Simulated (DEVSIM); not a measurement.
Device: Ti/ZrO2/SiO2/n-Si capacitor, at 300 K.

Layer 1 from the left is ZrO2, thickness (nm) 11.0. Layer 2 from the left is SiO2, thickness (nm) 0.900. Layer 3 from the left is Si, thickness (nm) 3600, Nd (cm⁻³) 2.5e16.

Metal gate on the left, work function 4.33 eV. Fixed charge at the semiconductor interface 0 cm⁻² (in units of +e); interface traps 3e11 cm⁻² eV⁻¹, uniform in energy, neutral level at 0.5 of the gap above the valence band.

This is a model device: material constants are rounded textbook-type values typed into the input, and sizes, dopings and lifetimes were drawn at random. Values at 300 K.

ZrO2: gap (eV) 5.7, affinity (eV) 2.6, permittivity 25. SiO2: gap (eV) 9, affinity (eV) 0.9, permittivity 3.9. Si: gap (eV) 1.124, affinity (eV) 4.05, permittivity 11.7, Nc (cm⁻³) 2.86e19, Nv (cm⁻³) 3.1e19.

Model (solved in DEVSIM): 1D Poisson equation in equilibrium, Boltzmann statistics, complete ionisation; no quantum confinement or tunnelling. Metal contacts follow the ideal Schottky-Mott rule: no Fermi-level pinning, no interface dipoles.

What does the simulation give for the flat-band voltage, the minimum of the low-frequency capacitance?

flat-band voltage 0.11 V; minimum of the low-frequency capacitance 0.0989 μF/cm².
